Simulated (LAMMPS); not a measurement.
System: Cu (fcc), a cell 115 Å long along the (001) normal (6076 atoms) with 67 % of it melted and the whole then held at 1360 K and zero normal pressure.

Model: classical MD, pair style eam/alloy, file CuNi.eam.alloy, run in LAMMPS.

| t (ps) | crystalline share |
|---|---|
| 0.000 | 0.331 |
| 3.000 | 0.312 |
| 6.000 | 0.291 |
| 9.000 | 0.282 |
| 12.00 | 0.274 |
| 15.00 | 0.215 |
| 18.00 | 0.217 |
| 21.00 | 0.176 |
| 24.00 | 0.194 |
| 27.00 | 0.155 |
| 30.00 | 0.152 |
| 33.00 | 0.116 |
| 36.00 | 0.106 |
| 39.00 | 0.088 |
| 42.00 | 0.022 |

Problem. From these data, give the interface speed (growth positive), the direction.

Solution. The speed of each of the two interfaces is the slope of the share times half the cell length. interface speed (growth positive): -37 ± 4 m/s; direction: the crystal melts back.
